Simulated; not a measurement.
Consider Li in the bcc (W type) structure (space group Im-3m, No. 229; a = 3.4352 Å).

(Cell as relaxed with PBE.)

Levels (PAW): PBE (420 eV, spin-orbit coupling left out); PBEsol (420 eV, no spin-orbit coupling).

Each level relaxes its own structure.

| quantity | PBE | PBEsol |
|---|---|---|
| volume per atom | 20.27 Å³ | [?] |
| lattice parameter a | 3.435 Å | [?] |
| band gap | zero | [?] |

**Question.** Given the PBE results, estimate those of PBEsol.

**Answer.** 
- volume per atom, PBEsol: 20.25 Å³
- lattice parameter a, PBEsol: 3.434 Å
- band gap, PBEsol: zero

The two agree on the band gap. Neither level is exact; PBEsol is the comparison here, not a measurement.

Stability against distortions was not tested.
